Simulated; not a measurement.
Consider the energy of the reaction as written. Reaction: 2 cell B → cell A. A negative value means that the right-hand side lies lower.

Cell A: a sheet of composition Bi4, 4 atoms, rectangular cell of 4.59 × 5.03 Å (23.1 Å²), symmetry Pmna, 3.0 Å thick under 16 Å of vacuum, in-plane vectors relaxed; planes from bottom to top: Bi2 × 2; a model cell; spin state with PBE: run without spin, k-point mesh 14×12×1.
```xyz
4
Lattice="4.5881 0.0000 0.0000 0.0000 5.0262 0.0000 0.0000 0.0000 19.0240" Properties=species:S:1:pos:R:3 pbc="T T T"
Bi     0.0000     0.2091    11.0037
Bi     2.2940     2.3040    11.0037
Bi     2.2940     2.7221     8.0203
Bi     0.0000     4.8171     8.0203
```

Cell B: a layer of Bi (R-3m), 2 atoms, hexagonal cell of 4.58 Å (18.2 Å²), symmetry P-3m1, 1.6 Å thick under 16 Å of vacuum, in-plane vectors held at the crystal's; planes from bottom to top: Bi × 2; all atoms within 0.5 Å of the crystal's sites, so no reconstruction; spin state with PBE: run without spin, k-point mesh 12×12×1.
```xyz
2
Lattice="4.5801 0.0000 0.0000 -2.2901 3.9665 0.0000 0.0000 0.0000 17.6445" Properties=species:S:1:pos:R:3 pbc="T T T"
Bi     2.2901     1.3222     8.0061
Bi     0.0000     0.0000     9.6384
```

Plane-wave PAW calculations with the program, its default PAW set, cutoff 420 eV, 500 eV for r2SCAN. The structures are at rest with PBE, within the held lattices; other levels are single points on them. Neutral cells; Fermi-Dirac smearing of at most 0.10 eV in the solids, energies taken to zero width. Cell A's in-plane lattice is relaxed, but cell B's is held at the bulk crystal's, so B is strained even with PBE. This favours cell A, and the energy doesn't give the order of the two freely relaxed sheets. The lattices come from PBE, which can add strain at other levels and so widen the spread. A dispersion term (D3(BJ), or D4 for r2SCAN) was computed beside these levels and is taken off wherever the name lacks it. Static lattices, no vibrational contributions. The runs are scalar-relativistic, without spin-orbit coupling. The cells' k-point meshes differ in density, so the last digit is unsettled. Cell A has symmetry Pmna and got no random move, so less symmetric positions, which may lie lower, weren't tried.

Question: Give the value at the level r2SCAN.

Answer: -0.20 eV, for 2 cell B → cell A.

Question: What do the other levels give, and how wide is the spread?

Answer: 
| Level | value (eV) | less r2SCAN |
|---|---|---|
| PBE | -0.15 | 0.05 |

The two levels span 0.05 eV, and both put cell A lower than the strained cell B.
